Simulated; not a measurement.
This concerns the surface energy of the TiB2(0001) slab, the mean of its two faces. Reaction: 6 TiB2 (P6/mmm) → cell A.

Cell A: a slab of TiB2 (P6/mmm) cut along (0001), 18 atoms, hexagonal cell of 3.03 Å (8.0 Å²), symmetry P6mm within 0.02 Å, 17.6 Å thick under 16 Å of vacuum, in-plane vectors held at the crystal's; planes from bottom to top: (Ti | B2) × 6, its two faces unlike (dipole correction applied); all atoms within 0.5 Å of the crystal's sites, in a cell too small to show a reconstruction; spin state with PBE: net moment 1.0 μB a cell, k-point mesh 11×11×1.
```
CELL_PARAMETERS angstrom
      3.03195     0.00000     0.00000
     -1.51598     2.62575     0.00000
      0.00000     0.00000    33.73564
ATOMIC_POSITIONS crystal
  Ti 0.00105 0.00488 0.23930
  B  0.33438 0.67158 0.28480
  B  0.66773 0.33823 0.28477
  Ti 0.00093 0.00466 0.33294
  B  0.33416 0.67113 0.38082
  B  0.66744 0.33783 0.38082
  Ti 0.00045 0.00421 0.42875
  B  0.33361 0.67077 0.47642
  B  0.66689 0.33729 0.47642
  Ti 0.00008 0.00383 0.52421
  B  0.33314 0.67034 0.57189
  B  0.66650 0.33694 0.57189
  Ti 0.99970 0.00362 0.61964
  B  0.33291 0.67020 0.66755
  B  0.66616 0.33676 0.66755
  Ti 0.99954 0.00348 0.71651
  B  0.33297 0.67036 0.76100
  B  0.66619 0.33676 0.76102
```

Reference: TiB2 (P6/mmm), 3 atoms in the cell, the relaxed perfect crystal repeated, atoms not moved again; spin state with PBE: run without spin, k-point mesh 11×11×9 on the run's own vectors.

Computed with an electronic-structure code (plane waves, PAW), the program's default PAW set, cutoff 500 eV. The structures are at rest with PBE, within the held lattices; other levels are single points on them. Neutral cells; Fermi-Dirac smearing of at most 0.05 eV in the solids, energies taken to zero width. The lattices are those relaxed with PBE, so at other levels the solids can be strained. A dispersion term (D3(BJ), or D4 for r2SCAN) was computed beside these levels and is taken off wherever the name lacks it. Nuclei at rest; no vibrational terms. Cells are local rest points, mostly with their start's symmetry. No search over spin orders was made beyond those shown. Values are for these cell sizes.

What value does r2SCAN give?

4.26 J/m², for 6 TiB2 (P6/mmm) → cell A.

The program is a quantum-chemistry and plane-wave code.
